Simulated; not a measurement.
**Amorphous Ga₂₄O₃₉B₂**

A CHGNet melt-quench gave the starting glass, which DFT then relaxed. O atoms were pushed apart under 1.9 Å during the dynamics, to hinder bonds among them. The hot cell started wider than the set density and was brought back towards it in steps. It is the lowest in DFT energy of 2 quenches. It is a model cell: composition and starting density were chosen by hand, and all elements were melted together. No dispersion term was used.

Methods: PBE, scalar-relativistic without spin-orbit coupling; r2SCAN, scalar-relativistic without spin-orbit coupling; HSE06, scalar-relativistic without spin-orbit coupling. Geometry, pressure, stress and energy are those of the PBE run. Its sampling: a 2×2×2 Γ-centred mesh; Fermi-Dirac width 0.02 eV; no spin polarisation. Other functionals are single points at the zone centre (r2SCAN at 500 eV; exact exchange cut at the cell's faces), free to take moments where seeds were set. At PBE the levels at the filled edge of the gap are localised (band-tail or defect states), and the nearest spread-out levels lie 2.1 eV apart at the zone centre.

```json
{
 "number_of_atoms_in_the_cell": "65",
 "Density (held, not predicted)": "4.76 g/cm³",
 "volume_per_atom": "12.44 Å^3",
 "Pressure on a 2×2×2 Γ-centred mesh": "1.45 GPa",
 "Largest force and stress component on that mesh (the relaxation ran on the zone centre alone)": "0.06 eV/Å and 1.5 GPa",
 "Energy relative to beta Ga2O3 + B2O3 (P3_121) (lowest mix at this level among the phases computed, not always the ambient ones)": "135 meV/atom",
 "Level gap on a 2×2×2 Γ-centred mesh (PBE)": "1.01 eV",
 "Level gap at the zone centre (PBE)": "1.00 eV",
 "Level gap at the zone centre (r2SCAN)": "1.48 eV",
 "Level gap at the zone centre (HSE06)": "2.66 eV"
}
```

Bonds are counted up to Ga-Ga 2.68 Å, Ga-O 2.30 Å, Ga-B 2.27 Å, O-O 1.58 Å, O-B 1.80 Å, B-B 1.97 Å. Two cations that share two anions don't count as bonded, nor two that share one unless they lie closer than Ga-Ga 2.61 Å, Ga-B 2.20 Å, B-B 1.80 Å.

```yaml
Mean coordination of Ga by anions: 4.29 (18 with 4, 5 with 5, 1 with 6)
Mean coordination of O: 2.79 (8 with 2, 31 with 3)
Mean coordination of B by anions: 3.00 (2 with 3)
Mean Ga-O bond: 1.906 Å (spread 0.068 Å, 103 counted)
Mean O-B bond: 1.381 Å (spread 0.031 Å, 6 counted)
```

Its density started from a set value of 4.76 g/cm³. The simulated quench (nominally 330 K/ps over its main leg) is rapid and tends to freeze in more defects than a deposited or slowly cooled glass has. A cell of this size samples the disorder only roughly. The volume was held where the preparation left it and the shape relaxed, at a PBE pressure of 1.4 GPa. Stress components on the final sampling reach 1.5 GPa.
